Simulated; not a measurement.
# InAgTe2 with two functionals, uniaxial strain ε_xx = +2.11 %

Start from InAgTe2 in the chalcopyrite structure (space group I-42d, No. 122; a = 6.569 Å, c = 13.003 Å). Axes: x, y, z lie along a, b, c of the conventional cell.

(Cell as relaxed with PBE.)

Levels (PAW): PBE (420 eV, without spin-orbit coupling); PBEsol (420 eV, spin-orbit coupling left out).

Each level relaxes its own structure.

```
base                      PBE    PBEsol
-------------------  --------  --------
volume per atom      35.07 Å³  33.00 Å³
lattice parameter a   6.569 Å   6.431 Å
```

It is then changed as follows: the cell is stretched by 2.11 % along x with no lateral relaxation; the atoms relax in the strained cell.

| quantity | PBE | PBEsol |
|---|---|---|
| pressure (mean of the normal stresses, compression positive) | -0.7 GPa | -0.9 GPa |
| energy relative to the base (free energy F) | +2.3 meV/atom | +2.5 meV/atom |
| largest internal atomic displacement | 0.013 Å | 0.011 Å |

PBE's pressure lies 0.2 GPa above PBEsol's. Neither level is exact; PBEsol is the comparison here, not a measurement.

No phonon test of stability was made. All final runs are without spin polarisation.
